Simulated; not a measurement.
# SrVO3, pressure series

Consider SrVO3 in the cubic perovskite structure (space group Pm-3m, No. 221; a = 3.841 Å; ferromagnetic in this calculation).

Cell and atoms are relaxed at each pressure.

All numbers come from DFT with r2SCAN, PAW potentials and a 500 eV plane-wave cutoff, scalar-relativistic without spin-orbit coupling.

```csv
change,largest site moment,shortest interatomic distance,magnetic state
base,0.82 μB,1.920 Å,ferromagnetic
pressure −2 GPa,0.83 μB,1.927 Å,ferromagnetic
pressure −1 GPa,0.82 μB,1.924 Å,ferromagnetic
pressure 3 GPa,0.81 μB,1.911 Å,ferromagnetic
pressure 7 GPa,0.79 μB,1.899 Å,ferromagnetic
pressure 15 GPa,0.68 μB,1.877 Å,ferromagnetic
pressure 30 GPa,0.00 μB,1.842 Å,non-magnetic
pressure 50 GPa,0.00 μB,1.808 Å,non-magnetic
pressure 75 GPa,0.00 μB,1.775 Å,non-magnetic
pressure 100 GPa,0.00 μB,1.747 Å,non-magnetic
```

Real SrVO3 is a paramagnetic metal without magnetic order; the ferromagnetism here is a result of r2SCAN, not a property of the material. Antiferromagnetic orders were not compared. Load acts through the strain it causes; cell and atoms are relaxed under it. Whether these cells are dynamically stable was not tested. Competing high-pressure phases were not computed. Seeded moments were not kept for pressure 30 GPa, pressure 50 GPa, pressure 75 GPa and pressure 100 GPa. No Hubbard U is applied, and correlation can decide whether such a compound is a metal.
